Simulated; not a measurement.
Consider KNbO$_{3}$ (space group P4mm, No. 99; a = 3.975 Å, c = 4.110 Å).

The values are results of r2SCAN (PAW, without spin-orbit coupling), earlier PAW set, not measurements.

Before the change:

* **Pressure**: 0.00 GPa
* **Smallest direct gap**: 2.91 eV
* **Band gap**: 2.01 eV

Modification: every lattice vector is shortened by 2.40 %; the atoms relax in the strained cell.

### Question
What does the calculation give for the pressure, smallest direct gap, band gap and energy relative to the base after the change?

### Answer
The pressure (mean of the normal stresses, compression positive) goes from zero to 13.69 GPa; the smallest direct gap goes up by 0.14 eV to 3.05 eV; the band gap goes up by 0.15 eV to 2.16 eV; the energy rises by 36 meV/atom.

No phonon test of stability was made. This is not the structure that KNbO3 has at room temperature and ambient pressure.
